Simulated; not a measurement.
## fcc Cu: the defect V_Cu+Rh_Cu

Level of theory: PBE, PAW (plane waves to 420 eV). Cell and caveats: 32-site cell; 6×6×6 shifted k-points; start: the Cu site; Cu 2.57 Å away; no Hubbard U; finite-size errors of tenths of an eV; the relaxation kept the symmetry of the starting site; relaxed from one start, so a lower configuration may exist.

Neighbours after relaxation, in Å: of the emptied site: Rh 2.51, Cu 2.53, Cu 2.53, Cu 2.54, Cu 2.54, Cu 2.54, Cu 2.54, Cu 2.56 (the shell may go on); of the Rh atom: Cu 2.56, Cu 2.56, Cu 2.56, Cu 2.56, Cu 2.59, Cu 2.59, Cu 2.61, Cu 2.61 (the shell may go on).

Formation energies E_f are those of the neutral cell. Chemical conditions: host crystal and elements as references (Δμ(Cu) = 0.00 eV, Δμ(Rh) = 0.00 eV; Rh taken from its element, since no compound that bounds it was computed at this level; only phases computed here count, gases as isolated molecules at 0 K). Reference phases: Cu: fcc Cu, Rh: fcc Rh.

The name describes the start; the neighbours show where the atoms ended.

| charge | moment (μB) | point group | largest move off a lattice site (Å) | E_f, host crystal and elements as references (eV) |
|---|---|---|---|---|
| 0 | not spin-polarised | C2v | 0.06 | 1.16 |

Point groups are those of the whole cell at tolerances of 0.03 and 0.1 Å ("near" where only the looser one holds); none is given for unsettled states.

All states together cost very roughly 50 core-minutes.
